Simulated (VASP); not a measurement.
## MgO: band gap against strain

MgO (rock salt, Fm-3m, 9.575 Å³/atom and stress up to 0.24 GPa in the relaxed cell, cube axes along x, y and z) under an engineering shear γ in the xy plane. PBE in VASP (plane waves, PAW), 600 eV, 12×12×12 Γ-centred mesh, Gaussian smearing 0.05 eV; ions are relaxed, or left where forces stay under 0.02 eV/Å, within the symmetry of each cell. Gaps are the smallest on the run's k-mesh, which can miss an edge that lies off it, without spin-orbit coupling; in all rows the valence edge lies at Γ and the conduction edge at Γ.

Here s stands for strain and Eg for gap.

```csv
strain (%),gap (eV)
0.00,4.491
0.50,4.472
1.00,4.452
1.50,4.433
3.00,?
```

Fit Eg of the 4 rows that show it with a straight line. Means: s 0.75000, Eg 4.4620. About the means, the sum of products is -0.048500 and the sum of squares of s is 1.2500; the slope is their ratio. Least squares gives Eg = 4.4911 - 0.03880·s. Residuals (row less fit): -0.0001, 0.0003, -0.0003, 0.0001; standard error 0.0003 (degrees of freedom: 2). Over these rows the gap moves by -3.88 ± 0.03 eV per unit strain.

Task: What does the fit predict for Eg at s = 3.00, and how far is the calculated value from it?

Result: Eg = 4.4911 - 0.03880 × 3.0 = 4.3747 eV. The calculation gives 4.369 eV, 0.0057 eV below the prediction (4.7 % of the range of Eg in the table). The row lies outside the fitted rows, so this is an extrapolation. The scatter of the fitted rows lies at the last printed digit.

A polynomial of degree 2 through the 6 other runs of the series gives 4.369 there, so most of the miss is curvature that the fit leaves out. Rows are the converged runs of the series near zero and its far end, less any whose ions stayed unrelaxed beside relaxed ones; series whose fitted rows scatter by over a few per cent of the range, as at a crossing or softening among them, aren't shown in this form. Most that stay on the fit to the last digits aren't either.
